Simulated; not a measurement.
A periodic model of liquid or glassy (it is in mid-quench) gallium oxide (Ga30O45): The frame is taken from the quench, at a set temperature of 1740 K (mean kinetic temperature of the ramp that ends there 1862 K), run with the CHGNet potential and a short-range wall. O atoms were pushed apart under 1.9 Å during the dynamics, to hinder bonds among them. The volume is set by the preparation, not predicted. It is a model cell: composition and starting density were chosen by hand, and all elements were melted together. Levels lie close to the Fermi energy in this frame, and no moments were tried. The stretch lasted under a few ps.

```
CELL_PARAMETERS angstrom
      9.86781     0.00000     0.00000
      0.00000     9.86781     0.00000
      0.00000     0.00000     9.86781
ATOMIC_POSITIONS crystal
  Ga 0.34243 0.74833 0.48974
  Ga 0.33749 0.80243 0.21697
  Ga 0.23459 0.22967 0.48350
  Ga 0.95231 0.71048 0.73586
  Ga 0.40207 0.71619 0.83030
  Ga 0.74137 0.22923 0.90920
  Ga 0.18431 0.01883 0.07665
  Ga 0.22572 0.96654 0.68459
  Ga 0.94711 0.59301 0.09386
  Ga 0.73952 0.41610 0.12058
  Ga 0.27977 0.27439 0.95900
  Ga 0.45800 0.46149 0.64554
  Ga 0.83246 0.71587 0.45789
  Ga 0.97944 0.25931 0.24384
  Ga 0.91098 0.13351 0.48402
  Ga 0.68722 0.07687 0.17461
  Ga 0.57708 0.62556 0.33281
  Ga 0.96697 0.04592 0.78668
  Ga 0.09993 0.91626 0.36715
  Ga 0.50556 0.02247 0.98134
  Ga 0.65760 0.77090 0.02824
  Ga 0.79124 0.40388 0.52404
  Ga 0.67901 0.87336 0.73194
  Ga 0.17533 0.52204 0.72884
  Ga 0.09577 0.55884 0.34758
  Ga 0.56267 0.95487 0.42194
  Ga 0.45580 0.32446 0.20668
  Ga 0.92622 0.39759 0.83317
  Ga 0.24339 0.53927 0.02315
  Ga 0.51709 0.17811 0.67002
  O  0.06376 0.65242 0.60677
  O  0.06690 0.16967 0.58688
  O  0.38633 0.91525 0.35595
  O  0.47547 0.54337 0.78698
  O  0.60855 0.42822 0.26567
  O  0.74031 0.55671 0.42524
  O  0.35561 0.40294 0.07994
  O  0.17495 0.40847 0.87365
  O  0.89067 0.30773 0.40740
  O  0.31827 0.28630 0.32526
  O  0.22234 0.69075 0.90357
  O  0.77798 0.73687 0.64672
  O  0.34550 0.13774 0.60054
  O  0.51488 0.15929 0.11197
  O  0.63699 0.08997 0.83474
  O  0.92316 0.20393 0.85515
  O  0.12305 0.37303 0.32356
  O  0.59557 0.31847 0.58709
  O  0.36828 0.81480 0.68145
  O  0.25275 0.65351 0.35520
  O  0.56504 0.80342 0.86791
  O  0.13674 0.01708 0.82574
  O  0.65597 0.78159 0.39824
  O  0.84230 0.87858 0.85579
  O  0.46993 0.58616 0.47945
  O  0.97415 0.06051 0.30474
  O  0.39714 0.18346 0.85328
  O  0.98830 0.73454 0.34396
  O  0.71208 0.94714 0.04901
  O  0.65186 0.11877 0.35564
  O  0.95284 0.56738 0.87574
  O  0.11500 0.59156 0.15115
  O  0.51285 0.71268 0.15502
  O  0.75935 0.64333 0.08796
  O  0.78052 0.20597 0.10511
  O  0.94037 0.40678 0.15419
  O  0.14082 0.89048 0.19311
  O  0.57869 0.98428 0.61591
  O  0.85971 0.02515 0.63979
  O  0.16356 0.19716 0.11510
  O  0.27252 0.41502 0.59260
  O  0.73228 0.40591 0.94689
  O  0.94682 0.40691 0.66335
  O  0.35843 0.94673 0.04374
  O  0.17543 0.86814 0.53801
```

Calculation: PBE, scalar-relativistic without spin-orbit coupling (plane waves to 420 eV, PAW). Sampling: the zone centre alone; Fermi-Dirac width 0.1 eV; no spin polarisation. One k-point is coarse where levels lie close to the Fermi energy, as here: forces can move by some tenths of an eV/Å on a denser mesh.

Q: What static pressure (without the ions' kinetic part) does the frame have on this sampling and cutoff?

A: 2.46 GPa

Q: Which atoms bear the largest forces, and how large is the r.m.s. force component?

A: Ga12 (7.53 eV/Å along [-0.07, -0.33, -0.94]), O34 (5.99 eV/Å along [-0.03, 0.52, 0.85]), O66 (5.08 eV/Å along [-0.62, 0.64, -0.46]), O64 (4.85 eV/Å along [0.68, -0.65, 0.34]), O73 (4.81 eV/Å along [-0.40, 0.08, -0.91]), O72 (4.30 eV/Å along [-0.03, 0.18, -0.98]), Ga20 (4.21 eV/Å along [0.38, 0.68, -0.63]), Ga8 (4.11 eV/Å along [0.79, 0.20, -0.58]). The r.m.s. component is 1.66 eV/Å.
